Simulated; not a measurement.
Total g(r) from a molecular-dynamics run [in the run: one k-point, which a denser mesh shifts by 0.4 GPa in pressure and 0.08 eV/Å in forces]. Method: PBE (plane waves, PAW).

(r (Å), g(r)): (1.02, 0.00); (1.14, 0.00); (1.26, 0.00); (1.38, 0.00); (1.50, 0.00); (1.62, 0.00); (1.74, 0.00); (1.86, 0.00); (1.98, 0.00); (2.10, 0.00); (2.22, 0.00); (2.34, 0.00); (2.46, 0.01); (2.58, 2.89); (2.70, 10.8); (2.82, 1.39); (2.94, 0.01); (3.06, 0.00); (3.18, 0.00); (3.30, 0.00); (3.42, 0.00); (3.54, 0.00); (3.66, 0.25); (3.78, 2.71); (3.90, 0.80); (4.02, 0.01)

Problem. Which system gave this curve?
(A) BN (wurtzite; a metastable form), crystal, 1497 K
(B) TiO2 (rutile type), crystal, 1953 K
(C) GaN (wurtzite), crystal, 285 K
(D) Ru (hcp), crystal, 303 K, 2.5 GPa

Solution. D, Ru (hcp), crystal, 303 K, 2.5 GPa
